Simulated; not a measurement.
**GaP: 7 layers**

Base system: GaP in the zinc blende structure (space group F-43m, No. 216; a = 5.506 Å). Axes: x, y, z lie along the cube axes.

The change: a free-standing slab of 7 layers (14 atoms, 2 a layer) is cut normal to [110], with 15 Å of vacuum and the in-plane cell held at bulk.

Computed with PBE (PAW, no spin-orbit coupling), earlier PAW set. Γ-centred 9×6×1 mesh, Fermi–Dirac width 0.05 eV, for the changed cell.

```tsv
quantity	base	changed	shift
layer's space group (with vacuum)	–	Pmm2 (No. 25)	–
band gap	1.58 eV	1.04 eV	-0.54 eV
gap character	–	indirect, Γ → X	–
smallest direct gap	1.58 eV	1.67 eV	+0.09 eV
valence-band top at Γ (three highest levels, from the VBM)	0.00, 0.00, 0.00 eV	0.00, -0.17, -0.23 eV	–
excess energy per area of both faces (slab less bulk energy over the cell's area: twice a surface energy)	–	1.51 J/m²	–
thickness between the outermost nuclei	–	12.09 Å	–
change of the spacing d23 from its bulk value of 1.947 Å	–	+1.7 %	–
```

Final structure:

```
CELL_PARAMETERS angstrom
      3.89364     0.00000     0.00000
      0.00000     5.50645     0.00000
      0.00000     0.00000    26.68093
ATOMIC_POSITIONS crystal
  P  0.75000 0.51387 0.27340
  Ga 0.25000 0.30609 0.29684
  P  0.25000 0.98386 0.35448
  Ga 0.75000 0.73343 0.35110
  P  0.75000 0.48944 0.42631
  Ga 0.25000 0.23779 0.42769
  P  0.25000 0.98575 0.50000
  Ga 0.75000 0.73531 0.50000
  P  0.75000 0.48944 0.57369
  Ga 0.25000 0.23779 0.57231
  P  0.25000 0.98386 0.64552
  Ga 0.75000 0.73343 0.64890
  P  0.75000 0.51387 0.72660
  Ga 0.25000 0.30609 0.70316
```

Slab and bulk use different k-meshes, which limits the precision of the excess energy. Whether these cells are dynamically stable was not tested. The real GaP has an indirect gap at ambient pressure; PBE orders its close-lying valleys differently. Labels are those of the standard path for the cell's own space group.
